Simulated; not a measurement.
Take PbTe in the rock salt structure (space group Fm-3m, No. 225; a = 6.442 Å) as the base.

Now apply this change: every Te is replaced by S; the structure is relaxed again.

Levels (PAW, earlier PAW set): PBEsol (420 eV, no spin-orbit coupling); r2SCAN (500 eV, without spin-orbit coupling); HSE06 (420 eV, no SOC); HSE06+SOC (420 eV, with spin-orbit coupling).

One geometry, relaxed with PBEsol, under each level:

| level | band gap | lowest conduction level above the VBM at special points | electron mass | hole mass | pressure |
|---|---|---|---|---|---|
| PBEsol | 0.20 eV | L 0.20 eV; W 2.09 eV; K 3.24 eV; U 3.24 eV | 0.074 mₑ along k, 0.15 mₑ across (off the special points) | 0.079 mₑ along k, 0.11 mₑ across (at L) | 0.00 GPa |
| r2SCAN | (withheld) | (withheld) | (withheld) | (withheld) | (withheld) |
| HSE06 | 0.73 eV | L 0.73 eV; W 2.71 eV; K 3.91 eV; Γ 6.06 eV | – | – | – |
| HSE06+SOC | 0.23 eV | L 0.23 eV; W 2.41 eV; K 3.54 eV; Γ 4.20 eV | – | – | – |

**Question.** Give the withheld r2SCAN results.

**Answer.** 
- r2SCAN, band gap: 0.56 eV
- r2SCAN, lowest conduction level above the VBM at special points: L 0.56 eV; W 2.43 eV; K 3.59 eV; U 3.59 eV
- r2SCAN, electron mass: 0.16 mₑ along k, 0.17 mₑ across (at L)
- r2SCAN, hole mass: 0.19 mₑ along k, 0.11 mₑ across (at L)
- r2SCAN, pressure: 2.28 GPa

Single points use the geometry relaxed with PBEsol. Their cutoffs differ, which shifts pressures a little. HSE06 was sampled on its mesh, a few special points and the semilocal edge points, so its gap is an upper bound. The spin-orbit shifts are approximate. With Pb present, leaving out spin-orbit coupling can change the band edges. Masses are band curvatures over ±0.01 Å⁻¹ around the edge. Along k means along the line from Γ to the band edge. No phonon test of stability was made. The zero or small gap of PbS can change with the level of theory.
